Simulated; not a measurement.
Input:

```
CELL_PARAMETERS angstrom
      3.30542     0.00000     0.00000
     -1.65271     2.86257     0.00000
      0.00000     0.00000    13.09130
ATOMIC_POSITIONS crystal
  Mo 0.33333 0.66667 0.25000
  Mo 0.66667 0.33333 0.75000
  Se 0.33333 0.66667 0.62340
  Se 0.66667 0.33333 0.12340
  Se 0.66667 0.33333 0.37660
  Se 0.33333 0.66667 0.87660
```

No spin polarisation.

The values are results of Kohn–Sham DFT with the r2SCAN+rVV10 functional, run with PAW and 500 eV plane waves, no SOC, not measurements. Settings: 11×11×3 k-points, 0.05 eV Fermi–Dirac smearing.

Question: What band gap does the calculation give?

Answer: 0.98 eV.

Question: What is the computed smallest direct gap?

Answer: 1.49 eV.

Whether these cells are dynamically stable was not tested. The cell was made from MoS2 by this change: S → Se.
